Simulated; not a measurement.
**PBE-D3(BJ) against r2SCAN+rVV10: hypothetical CdI2 type HfO2, holes 1.5×10^21 cm⁻³**

The parent structure is HfO2 in the CdI2 type structure (space group P-3m1, No. 164; a = 3.240 Å, c = 4.663 Å; a hypothetical phase, not in the database extracts checked; layered, stacked along the Cartesian z axis).

(Cell as relaxed with PBE-D3(BJ).)

Levels (PAW, earlier PAW set): PBE-D3(BJ) (420 eV, no SOC); r2SCAN+rVV10 (500 eV, no spin-orbit coupling).

Each level relaxes its own structure.

| base | PBE-D3(BJ) | r2SCAN+rVV10 |
|---|---|---|
| volume per atom | 14.13 Å³ | 13.70 Å³ |
| lattice parameter a | 3.240 Å | 3.227 Å |
| band gap | 4.48 eV | 4.92 eV |

Now apply this change: holes 1.5×10^21 cm⁻³, on a uniform background at fixed cell.

```csv
quantity,PBE-D3(BJ),r2SCAN+rVV10
Fermi level relative to the doped band's edge (positive inside the band; to 0.05 eV),+0.05 eV,___
gap between the host's bands,4.54 eV,___
shift of the gap caused by the change,+0.06 eV,___
gap character,"indirect, K–Γ (65 % along) → M",___
```

Q: Given the PBE-D3(BJ) results, estimate those of r2SCAN+rVV10.

A: 
- Fermi level relative to the doped band's edge (positive inside the band; to 0.05 eV), r2SCAN+rVV10: +0.05 eV
- gap between the host's bands, r2SCAN+rVV10: 4.99 eV
- shift of the gap caused by the change, r2SCAN+rVV10: +0.08 eV
- gap character, r2SCAN+rVV10: indirect, K–Γ (71 % along) → K

PBE-D3(BJ)'s gap between the host's bands lies 0.456 eV below r2SCAN+rVV10's; PBE-D3(BJ)'s shift of the gap caused by the change lies 0.02 eV below r2SCAN+rVV10's; they disagree on the gap character; the two agree on the Fermi level from band edge. Neither level is exact; r2SCAN+rVV10 is the comparison here, not a measurement.

Charged cell with a jellium background: band edges are those of the host's band count, energies are not comparable with the neutral cell, and many-body gap narrowing is missing. With Hf present, leaving out spin-orbit coupling can change the band edges. Stability against distortions was not tested.
